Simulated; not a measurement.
The slab is beta-cristobalite SiO2(111) with single silanols, 2x2 cell, lowest Si atoms H-capped and held; cell 10.3 x 10.3 Å at 60°; in-plane lattice constant set by hand; about 7 Å thick over the host's atoms, 24 atoms held. Calculation: PBE-D3(BJ) (plane waves to 420 eV, PAW). k mesh 1 x 1 x 1. The slab states were run without spin polarisation. Results hold for this slab, coverage and mesh. Energies are static: no zero-point or thermal part. Each state was relaxed from one prepared geometry.

One H2O a cell is brought to the surface left by an earlier step (the surface fragment of BF3 exchanges a second ligand with a neighbouring O-H group), after HF has left. Relaxed result near the molecule:

```
atom     x (Å)  y (Å)   z (Å)
------  ------  -----  ------
Si(0)   10.255  0.170   7.561
Si(4)   12.922  4.479   7.560
Si(12)   8.006  4.112   7.533
O(48)    9.556  0.905   8.852
O(50)    8.231  3.134   8.832
O(52)   12.536  4.035   9.122
H(53)   13.057  4.461   9.819
H(55)    5.773  0.292   9.814
B(a0)    8.911  2.022   9.482
F(a3)    8.188  1.627  10.585
O(c0)   10.263  2.853  10.255
H(c1)   11.040  3.122   9.695
H(c2)    9.888  3.692  10.578
```

Q: What is the adsorption energy against the free H2O and the slab before, and how much of it is dispersion?

A: -0.54 eV (negative: bound); the D3 term gives -0.14 eV of it. Its closest contacts to the rest of the cell: O(c0)...B(a0) 1.77 Å, H(c1)...O(52) 1.84 Å, H(c2)...B(a0) 2.22 Å.

The cristobalite slab is an idealised model of a hydroxylated silica surface, not a relaxed bulk phase.
